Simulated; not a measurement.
The reference is NbN in the rock salt structure (space group Fm-3m, No. 225).

```yaml
crystal:
  lattice:
    - [0.00000, 2.21063, 2.21063]
    - [2.21063, 0.00000, 2.21063]
    - [2.21063, 2.21063, 0.00000]
  atoms:
    - { symbol: N, position: [0.00000, 0.00000, 0.00000] }
    - { symbol: Nb, position: [0.50000, 0.50000, 0.50000] }
```

The other end (x = 1) is VN in the rock salt structure (space group Fm-3m, No. 225): 8.72 Å³/atom, gap zero.

All numbers come from PBE (PAW; 420 eV plane waves; no spin-orbit coupling).

Before the change:

```
Property                     Value
--------------  ------------------
Magnetic state  not spin-polarised
```

The change: V replaces 25.0 % of the Nb, ordered in a cell of 8 atoms (starting symmetry Pm-3m) and fully relaxed.

Tabulated Pauling electronegativity and covalent radius: Nb 1.60, 1.64 Å; V 1.63, 1.53 Å.

Starting cell:

```
CELL_PARAMETERS angstrom
     -4.34909     0.00000     0.00000
      0.00000    -4.34909     0.00000
      0.00000     0.00000     4.34909
ATOMIC_POSITIONS crystal
  N  0.00000 0.00000 0.00000
  N  0.50000 0.00000 0.50000
  N  0.00000 0.50000 0.50000
  N  0.50000 0.50000 0.00000
  Nb 0.50000 0.50000 0.50000
  V  0.00000 0.50000 0.00000
  Nb 0.50000 0.00000 0.00000
  Nb 0.00000 0.00000 0.50000
```

Task: What does the calculation give for the mixing energy and magnetic state after the change?

Result: The mixing energy is +0.01 eV/atom (to 0.01 eV only: unlike meshes or grids); the magnetic state goes from not spin-polarised to ferromagnetic.

The magnetic state is the one reached from the starting moments; the real material's order can differ, and small cells can't hold many antiferromagnetic ones. Each cell is one ordered arrangement of few atoms, which overstates ordering effects compared with a random alloy. Whether these cells are dynamically stable was not tested. Seeded moments were not kept for Nb → V. Spin-polarised in the final run: Nb3VN4; the other runs are not.
